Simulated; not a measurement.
Starting geometry of a relaxation of a model of amorphous Zr20O42Si, as a machine-learned potential (CHGNet) left it. It is a model cell: composition and starting density were chosen by hand, and all elements were melted together.

```
Zr20O42Si
1.0
    9.34305     0.00000     0.00000
    0.00000     9.34305     0.00000
    0.00000     0.00000     9.34305
Zr O Si
20 42 1
Direct
  0.53358   0.41372   0.07588
  0.39088   0.00620   0.16212
  0.60387   0.76530   0.97674
  0.24888   0.87393   0.86965
  0.99142   0.12813   0.96781
  0.74828   0.09744   0.25930
  0.91255   0.43407   0.24929
  0.20441   0.98164   0.49259
  0.73169   0.57951   0.70447
  0.02902   0.66411   0.48088
  0.63103   0.74546   0.34534
  0.29447   0.66305   0.24890
  0.62457   0.10920   0.90128
  0.07684   0.47184   0.89572
  0.33570   0.31910   0.39666
  0.80595   0.95905   0.63237
  0.31784   0.23214   0.75514
  0.95949   0.26521   0.59958
  0.99952   0.79227   0.10023
  0.36516   0.60349   0.64969
  0.11072   0.82405   0.35799
  0.02851   0.92294   0.90664
  0.43647   0.36959   0.59635
  0.54653   0.14133   0.68522
  0.70936   0.41720   0.18750
  0.76512   0.16090   0.52780
  0.81321   0.71782   0.03589
  0.41452   0.72277   0.82640
  0.23952   0.09222   0.98939
  0.71802   0.92445   0.42667
  0.18975   0.23586   0.54349
  0.51062   0.64275   0.15673
  0.26603   0.45736   0.78707
  0.78271   0.16425   0.04244
  0.82602   0.64718   0.34576
  0.54209   0.22947   0.39971
  0.01855   0.34909   0.06551
  0.56851   0.66008   0.55662
  0.87552   0.73981   0.62567
  0.69402   0.89410   0.81240
  0.07736   0.59928   0.21733
  0.84014   0.13672   0.78445
  0.48180   0.28699   0.90047
  0.25547   0.82862   0.10137
  0.91062   0.23187   0.32302
  0.27288   0.11209   0.31879
  0.19618   0.75411   0.62631
  0.46773   0.95538   0.95019
  0.92073   0.46880   0.75092
  0.28701   0.01394   0.69682
  0.00599   0.02889   0.56568
  0.61712   0.90199   0.17149
  0.26638   0.55118   0.44509
  0.92949   0.98739   0.16924
  0.09063   0.24847   0.79799
  0.70787   0.39678   0.59915
  0.62644   0.54880   0.89280
  0.11688   0.67663   0.92733
  0.34860   0.42715   0.20008
  0.99001   0.44852   0.46982
  0.39833   0.83760   0.35228
  0.53956   0.17227   0.13621
  0.60936   0.25406   0.56223
```

These are PBE, scalar-relativistic without spin-orbit coupling (plane waves to 420 eV, PAW) values and carry that method's errors. Sampling: the zone centre alone; Fermi-Dirac width 0.02 eV; no spin polarisation. The cell may change its shape at fixed volume.

Neighbours within Zr-Zr 3.41 Å, Zr-O 2.74 Å, Zr-Si 2.93 Å, O-O 1.58 Å, O-Si 2.12 Å, Si-Si 2.60 Å count as bonded. Two cations that share two anions don't count as bonded, nor two that share one unless they lie closer than Zr-Zr 3.32 Å, Zr-Si 2.85 Å, Si-Si 2.38 Å.

**Question.** What does the relaxation do?

**Answer.** The energy falls by 38 meV/atom in 23 steps, and the largest force component goes from 0.53 to 0.014 eV/Å. The run converged. Stress components of up to 1.2 GPa stay. Mean coordination at one set of cut-offs (metal atoms count anions alone where O, N, F or Cl are present): Zr 6.75 to 6.60, O 3.33 to 3.26, Si 5.00 to 5.00.

**Question.** Which 12 atoms move most, and how (Å, apart from the cell's own change and a common shift)?

**Answer.** 
| atom | dx | dy | dz |
|---|---|---|---|
| O22 | 0.50 | 0.60 | 0.72 |
| O29 | 0.81 | 0.17 | -0.55 |
| O34 | -0.45 | 0.78 | -0.28 |
| O45 | 0.15 | -0.05 | -0.88 |
| O40 | 0.11 | -0.84 | -0.22 |
| O39 | -0.45 | 0.12 | -0.66 |
| O42 | -0.34 | -0.60 | 0.42 |
| O49 | 0.22 | 0.52 | -0.54 |
| Zr14 | -0.27 | 0.70 | -0.15 |
| O54 | -0.70 | 0.02 | -0.24 |
| Zr2 | 0.37 | -0.50 | 0.39 |
| O32 | -0.23 | -0.22 | -0.65 |
